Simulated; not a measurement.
**Si on the 1x1 (0001) surface of hcp Co, ferromagnetic, one in a 1x1 cell, started at the site 'bridge Co-Co (span 2.5 Å)'**

Computed with PBE (plane waves to 420 eV, PAW).

Slab: 5 atoms, 6.0 Å thick at the start under the adsorbate (thin: gaps and levels are the slab's own); k 14x14x1, smearing 0.1 eV, dipole-corrected; 2 atoms held, the rest relaxed; start symmetry kept, larger cells not searched; spin-polarised, no spin-orbit, no U, no dispersion correction. At the end it is bonded to 2 Co. In PBE this state lies 0.08 eV over the lowest of the starts that converged ('hollow Co-Co-Co').

```
Item                                                                                                                      Result
--------------------------------------------------------------------------------------  ----------------------------------------
adsorption energy against an atom of bulk silicon                                                                       -0.25 eV
work function of the top face                                                                                            4.40 eV
change of the work function                                                                                             -0.58 eV
change of the step from the bottom to the top vacuum level, against the clean slab                                      -0.58 eV
energy released by relaxation                                                                                           0.012 eV
height of the binding atom over the mean of the host atoms within 0.3 Å of the top one                                  201.7 pm
magnetic moment of the cell                                                                                              6.09 μB
nearest host atoms of the binding atom, each cell atom counted once                     Co at 2.37 Å, Co at 4.07 Å, Co at 6.17 Å
largest move of a host atom                                                                                               0.03 Å
cost                                                                                                 very roughly 7 core-minutes
```

A negative adsorption energy means that the adsorbate is more stable on the surface than in its reference.
